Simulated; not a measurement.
## OH on the 1x1 (101) surface of tetragonal HfO2 (a metastable polymorph) (cut with top plane O), one in a 2x1 cell, started at the site 'over Hf at depth 1.0 Å'

Host crystal: tetragonal HfO2, with a band gap (PBE, scalar-relativistic without spin-orbit coupling).

The numbers are results of r2SCAN, at the PBE geometry (plane waves to 500 eV, PAW), not measurements.

Slab: 38 atoms, 7.6 Å thick at the start under the adsorbate (thin: gaps and levels are the slab's own); k 3x3x1, smearing 0.01 eV, dipole-corrected; single point; no symmetry held, on the structure that PBE left; spin-polarised, ending with about 1.0 μB a cell; orders that need a larger cell were not tried, no spin-orbit, no U, no dispersion correction. The program's check for a lower electronic state was not made. At the end it is bonded to Hf. In PBE this state lies 0.04 eV over the lowest of the starts that converged ('over O at depth 1.5 Å', where the adsorbate broke or entered a bond of the host).

```json
{
  "energy of the end state, in which the adsorbate broke or entered a bond of the host, against H2O(g) − ½ H2(g) at the same level": "25.4 kcal/mol",
  "change_of_the_step_from_the_bottom_to_the_top_vacuum_level_against_the_clean_slab": "-0.065 eV",
  "height of the binding atom over the mean of the host atoms within 0.3 Å of the top one": "0.889 Å",
  "magnetic_moment_of_the_cell": "1.00 μB",
  "note": "in the relaxation the adsorbate left its starting site by 0.5 Å"
}
```

A negative adsorption energy means that the adsorbate is more stable on the surface than in its reference.
